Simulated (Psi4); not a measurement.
Psi4 1.11, B3LYP/def2-svpd: B(H)(Me)2(SH2) (CBC.S), 13 atoms. The geometry is a generated start, not checked to be a minimum at this level.

```
Quantity                             Result
--------------------------  ---------------
task                                 energy
method                                b3lyp
basis                             def2-svpd
memory                                 3 GB
maxiter                                 100
keys of the molecule block      symmetry c1
scf_type                       df (default)
diis_max_vecs                  10 (default)
e_convergence               1e-06 (default)
d_convergence               1e-06 (default)
dft_radial_points              75 (default)
dft_spherical_points          302 (default)
basis functions                         159
grid points                          278946
```

```xyz
13

B      0.5720    -0.1874    -0.0633
H      1.5147    -0.8247    -0.3959
C      0.6872     0.5765     1.3427
H      1.3062     1.4642     1.2224
H      1.1520    -0.0284     2.1233
H     -0.2755     0.9218     1.7267
C     -0.1968     0.6037    -1.2325
H      0.4638     1.3686    -1.6381
H     -1.0942     1.1182    -0.8896
H     -0.4841    -0.0269    -2.0741
S     -0.7961    -1.8062     0.3904
H     -1.8712    -1.0135     0.3717
H     -0.9781    -2.1659    -0.8837
```

With the defaults (diis = true, scf_initial_accelerator = adiis, damping_percentage = 0, guess = auto, which took SAD, level_shift = 0, level_shift_cutoff = 0.01, soscf = false, soscf_start_convergence = 0.01) it converges in 9 SCF iterations. One run each on 2 threads, with these changes:
- guess = core
- guess = sapgau
- level_shift = 0.5, level_shift_cutoff = 0.001
- scf_initial_accelerator = none
- guess = modhuckel
- diis = false, scf_initial_accelerator = none, damping_percentage = 60
- soscf = true, soscf_start_convergence = 0.001
- level_shift = 0.1, level_shift_cutoff = 0.001
- damping_percentage = 20

Problem. Which runs fail or end elsewhere than the default run?

Solution. No convergence: diis = false, scf_initial_accelerator = none, damping_percentage = 60 (the run ends without SCF convergence in 100 iterations). The rest reach the solution of the defaults.

```json
[
 {"setting": "soscf = true, soscf_start_convergence = 0.001", "SCF iterations": "7", "JK calls": "18", "end": "same solution"},
 {"setting": "level_shift = 0.5, level_shift_cutoff = 0.001", "SCF iterations": "8", "JK calls": "9", "end": "same solution"},
 {"setting": "level_shift = 0.1, level_shift_cutoff = 0.001", "SCF iterations": "8", "JK calls": "9", "end": "same solution"},
 {"setting": "the defaults", "SCF iterations": "9", "JK calls": "10", "end": "same solution"},
 {"setting": "guess = modhuckel", "SCF iterations": "9", "JK calls": "31", "end": "same solution"},
 {"setting": "scf_initial_accelerator = none", "SCF iterations": "9", "JK calls": "10", "end": "same solution"},
 {"setting": "guess = sapgau", "SCF iterations": "10", "JK calls": "10", "end": "same solution"},
 {"setting": "guess = core", "SCF iterations": "13", "JK calls": "13", "end": "same solution"},
 {"setting": "damping_percentage = 20", "SCF iterations": "18", "JK calls": "19", "end": "same solution"},
 {"setting": "diis = false, scf_initial_accelerator = none, damping_percentage = 60", "SCF iterations": "100", "JK calls": "101", "end": "no convergence"}
]
```

An SOSCF iteration holds several JK calls; a Hückel guess adds calls on atoms.
